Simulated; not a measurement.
## Antifluorite Na₂Te

The numbers are results of LDA (PAW), not measurements.

Numerical settings: plane-wave cutoff 500 eV, 10×10×10 k mesh, gaussian smearing 0.02 eV, scalar-relativistic PAW data made under PBE.

Cell (relaxed at this level):

```cif
data_Na2Te
_chemical_formula_sum 'Na2 Te1'
_space_group_name_H-M_alt 'P 1'
_space_group_IT_number 1
_cell_length_a 5.02886
_cell_length_b 5.02886
_cell_length_c 5.02886
_cell_angle_alpha 60.000
_cell_angle_beta 60.000
_cell_angle_gamma 60.000
loop_
_space_group_symop_operation_xyz
  'x, y, z'
loop_
_atom_site_label
_atom_site_type_symbol
_atom_site_fract_x
_atom_site_fract_y
_atom_site_fract_z
_atom_site_occupancy
Na1 Na 0.25000 0.25000 0.25000 1
Na2 Na 0.75000 0.75000 0.75000 1
Te1 Te 0.00000 0.00000 0.00000 1
```

For antifluorite Na₂Te, the band gap is 2.06 eV (on the SCF k mesh).

Note: the volume lies 8 % below that of the published cell.

Spin–orbit coupling is not included; with these elements it can move the gap by several tenths of an eV or more.

Static lattice: no zero-point or thermal effects.

The result took roughly 27 core-seconds.
